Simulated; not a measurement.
Consider CdGa$_{2}$Te$_{4}$ (space group I-4, No. 82; a = 6.105 Å, c = 11.788 Å). Axes: x, y, z lie along a, b, c of the conventional cell.

Calculations: PBEsol (plane waves to 420 eV, PAW, without spin-orbit coupling).

It is then changed as follows: an isotropic linear strain of +1.50 %, atoms relaxed at fixed cell.

Question: Predict the stress tensor and what it implies for the stiffness.

Answer: Stress of the strained cell less that of the base (GPa, compression positive):
```
  -1.19    0.00    0.00
   0.00   -1.19    0.00
   0.00    0.00   -1.31
```

Then B = −ΔP/(ΔV/V₀) with ΔV/V₀ = 0.0457 gives secant stiffness values (nonlinear terms included at this strain): B (at held cell shape, above the free-shape value) ≈ 27 GPa.

As a check, the harmonic strain energy −½ V₀ Δσ:ε is 5.4 meV/atom; the computed energy rise is 5.7 meV/atom.

No phonon test of stability was made.

The program is a first-principles code.
